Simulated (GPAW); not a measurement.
**Quick settings and what they miss: MnAs (P6_3/mmc, 4 atoms in the cell)**

Self-consistent single point.

```
CELL_PARAMETERS angstrom
      3.71001     0.00000     0.00000
     -1.85500     3.21296     0.00000
      0.00000     0.00000     5.65907
ATOMIC_POSITIONS crystal
  Mn 0.00000 0.00000 0.00000
  Mn 0.00000 0.00000 0.50000
  As 0.66667 0.33333 0.75000
  As 0.33333 0.66667 0.25000
```
Moments meant for the start (each program seeds them in its own way; μB, in the order of the atoms Mn Mn As As): 4.0 4.0 0.0 0.0.

Level of theory: PBE, GPAW PAW datasets PBE (gpaw-data 1.0.1) (plane waves; GPAW).

Base settings: spinpol = true; mode = pw; ecut = 800 eV; xc = PBE; kpts = 5 5 3; mesh shift (steps) = 0 0 0; occupations.name = fermi-dirac; occupations.width = 0.1 eV; nbands = -8; convergence.density = 1e-05 e/electron; symmetry.symmorphic = false; symmetry.tolerance = 0.0005.

Tight run (finer mesh or higher cutoff; not a proven limit): ecut: 800 eV → 1120 eV; kpts: 5 5 3 → 7 7 5; convergence.density: 1e-05 e/electron → 3e-07 e/electron; convergence.energy: default → 3e-11 eV/electron; convergence.eigenstates: default → 3e-15. It gave Fermi level (on the code's own zero) 7.94 eV; pressure -3.17 GPa; size of the cell's spin moment 6.15 μB; site moments (μB, in the program's spheres or projections) Mn 3.07, Mn 3.07, As -0.10, As -0.10.

Quick runs, as changes from the base:
- A: the base itself
- B: ecut: 800 eV → 400 eV; kpts: 5 5 3 → 4 4 4; occupations.width: 0.1 eV → 0.136 eV

Energies are extrapolated to zero smearing width, which holds to low order in the width alone.

The count of work is k-points × plane waves × bands × iterations; it is no time. Core times come from one kind of shared machine and are given to one figure; runs under 30 s give none.

The starting cell comes from a database of computed structures (which also holds hypothetical and non-ambient phases and stackings), without a prior relaxation at this level. Its lattice was rescaled by a random factor within 2.5 % of one. The magnetic order is the one reached from the typed start; others were not searched systematically. Without a gap this mesh is coarse (it stands for a supercell whose shortest vector is 17 Å).

| run | energy less tight (meV/atom) | size of the net moment less tight (μB/atom) | count of work / tight | core time / tight (rough) |
|---|---|---|---|---|
| A | 6.2 | 0.03 | 0.16 | 0.2 |
| B | 10.8 | -0.02 | 0.058 | 0.1 |

Among the runs at the tight run's level, the energy misses run from 6.2 to 10.8 meV/atom.

Left out of this page: 3 runs of the series outside the window shown, repeating another row's setting, or not comparable; 1 run of the series failed or unconverged.
